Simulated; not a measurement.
Base system: BAs in the zinc blende structure (space group F-43m, No. 216; a = 4.768 Å). Axes: x, y, z lie along the cube axes.

Structures relaxed with DFT with PBEsol, PAW potentials and a 420 eV plane-wave cutoff, spin-orbit coupling left out, earlier PAW set.

Base:

Simulated powder pattern, Co Kα, λ = 1.79026 Å (kinematic, ideal powder, no thermal factors, no anomalous dispersion; the 8 strongest lines at most, above 2 %, up to 2θ = 90°):

```json
[
 {"2θ (°)": "37.95", "I/Imax (%)": "100", "hkl": "(111)"},
 {"2θ (°)": "44.11", "I/Imax (%)": "39", "hkl": "(200)"},
 {"2θ (°)": "64.15", "I/Imax (%)": "39", "hkl": "(220)"},
 {"2θ (°)": "77.03", "I/Imax (%)": "40", "hkl": "(311)"},
 {"2θ (°)": "81.14", "I/Imax (%)": "9.7", "hkl": "(222)"}
]
```

After one change:

Simulated powder pattern, Co Kα, λ = 1.79026 Å (kinematic, ideal powder, no thermal factors, no anomalous dispersion; the 8 strongest lines at most, above 2 %, up to 2θ = 90°):

```csv
2θ (°),I/Imax (%)
39.25,100
45.64,39
66.52,38
80.05,40
84.40,9.7
```

**Question.** What was done to the base?
(A) biaxial strain +3.43 %, plane normal [001], relaxed out of plane
(B) tensor shear ε_yz = −3.68 %
(C) isotropic strain −3.18 %
(D) isotropic strain +1.55 %

**Answer.** C, isotropic strain −3.18 %. Its volume per atom is 12.30 Å³ against 13.55 Å³, and its space group is F-43m (No. 216).

No phonon test of stability was made.
